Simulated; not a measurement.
Surface energy of the (100) surface of bcc W in its 1x1 cell (the real clean face reconstructs), outermost plane spacing 1.59 Å in the ideal cut, worked from total energies, which count from the potentials' own zero.

The numbers are results of PBE (plane waves to 420 eV, PAW), not measurements.

Model: 9-atom slab, 12.7 Å thick at the start, 12x12x1 mesh, Fermi-Dirac 0.1 eV, dipole correction, all atoms relaxed; start symmetry kept, larger cells not searched; no spin, no spin-orbit, no U.

```tsv
quantity	value
slab, W9	-93458.3347 eV
bulk cell, W, on the slab's in-plane mesh	-10384.8236 eV
area of one face	10.140 Å²
```

Task: What surface energy follows, as the mean over the slab's two faces?

Result: the slab holds N = 9 bulk cells, so E(slab) − N·E(bulk) = 5.077 eV. Divided by 2A = 20.28 Å² this is 250.4 meV/Å², and with 1 eV/Å² = 16.02 J/m², γ = 4.01 J/m².
